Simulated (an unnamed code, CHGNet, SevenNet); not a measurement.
## L1₀ (CuAu-type) CoPt: properties by level of theory

Reference values: lattice constant a 2.694 Å (measured, temperature not stated, not corrected to a static lattice, P4/mmm two-atom cell, a_fct/√2; as tabulated in Karoui et al. (2013), arXiv:1204.5845); lattice parameter c 3.707 Å (measured, temperature not stated, not corrected to a static lattice; as tabulated in Karoui et al. (2013), arXiv:1204.5845).

```json
[
 {"level (code)": "CHGNet 0.3.0 (CHGNet)", "lattice parameter a (Å)": "2.700", "c axis length (Å)": "…"},
 {"level (code)": "SevenNet-0 (SevenNet)", "lattice parameter a (Å)": "…", "c axis length (Å)": "…"},
 {"level (code)": "LDA (unnamed code)", "lattice parameter a (Å)": "2.638", "c axis length (Å)": "3.618"},
 {"level (code)": "rVV10 (unnamed code)", "lattice parameter a (Å)": "…", "c axis length (Å)": "3.744"}
]
```

Q: What belongs in the gaps?

A: 
- CHGNet 0.3.0 (CHGNet), c axis length (Å): 3.673
- SevenNet-0 (SevenNet), lattice parameter a (Å): 2.702
- SevenNet-0 (SevenNet), c axis length (Å): 3.720
- rVV10 (unnamed code), lattice parameter a (Å): 2.721

Differences from the reference values (errors of the level alone only where the reference is corrected to a static lattice):

| level | lattice constant a (%) | lattice parameter c (%) |
|---|---|---|
| CHGNet 0.3.0 | +0.22 | -0.92 |
| SevenNet-0 | +0.30 | +0.35 |
| LDA | -2.08 | -2.40 |
| rVV10 | +1.00 | +1.00 |

Nearest: lattice constant a, not ranked (reference at room or unstated temperature); lattice parameter c, not ranked (reference at room or unstated temperature).

Machine-learned potentials (CHGNet 0.3.0, SevenNet-0) are trained on DFT data, which may include these solids.

The unnamed code's density-functional and Hartree–Fock values are scalar-relativistic unless marked +SOC, with PAW data made under PBE.

Spin-polarised runs: LDA (parallel moments), rVV10 (parallel moments).

Differences are worked out from the printed values.

Static lattice: no zero-point or thermal effects.
